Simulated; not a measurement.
Band offsets of MgSe less InP at a (110) junction, both in the zinc blende type (MgSe held in this type, which need not be the stable form) on the lattice of InP, plain interfaces, from a 7/7 superlattice relaxed at PBE. Every level ran on that geometry; hybrids on coarser meshes.

Methods: PBE (plane waves to 420 eV, PAW); HSE06 (plane waves to 420 eV, PAW). Geometries and values that name no level are of the first. Scalar-relativistic, without spin–orbit coupling; PBE gaps are too small against experiment. Its k-point mesh 6×4×1, Fermi–Dirac width 0.01 eV. HSE06 ran on meshes of its own (5×4×5, 4×3×1); its edges and gaps are taken over the mesh and over extra points off it, mostly where PBE has its edges.

```json
[
 {"level": "PBE", "valence offset (eV)": "-1.19", "conduction offset (eV)": "–", "alignment": "–"},
 {"level": "HSE06 edges, PBE line-up", "valence offset (eV)": "[?]", "conduction offset (eV)": "[?]", "alignment": "[?]"},
 {"level": "HSE06", "valence offset (eV)": "[?]", "conduction offset (eV)": "[?]", "alignment": "–"}
]
```

Q: Complete the blanks.

A: 
- HSE06 edges, PBE line-up, valence offset (eV): -1.44
- HSE06 edges, PBE line-up, conduction offset (eV): +0.89
- HSE06 edges, PBE line-up, alignment: type I
- HSE06, valence offset (eV): -1.41
- HSE06, conduction offset (eV): +0.92

Against the last row, PBE's valence offset differs by +0.22 eV (PBE less that row).
